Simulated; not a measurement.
Fermi-surface data of NbN under load (space group P-6m2)

Here is the system:

```
CELL_PARAMETERS angstrom
      2.93569     0.00000     0.00000
     -1.46785     2.54239     0.00000
      0.00000     0.00000     2.85298
ATOMIC_POSITIONS crystal
  Nb 0.66667 0.33333 0.50000
  N  0.33333 0.66667 0.00000
```

The numbers are results of PBEsol, rigid bands (plane waves, PAW, scalar-relativistic), not measurements. Condition of this run: uniaxial stress zz = 1 GPa (compression positive) (the target of the relaxation). Geometry: cell and atoms relaxed with PBEsol, then loaded as said.

density of states at the Fermi level: 0.231 states/(eV·cell), both spins
bare Sommerfeld coefficient: 0.27 mJ/(mol of atoms·K²)
Drude plasma energy: 1.82 (x), 1.82 (y), 1.45 (z) eV
root-mean-square Fermi velocity: 3.2e5 m/s
resistivity times τ: 148 (x), 148 (y), 230 (z) ×10⁻²² Ω·m·s

A metal at this level (no band gap); rigid bands, thermally averaged at 300 K, both spins. Spin-orbit coupling is left out. τ is one relaxation time for all states.
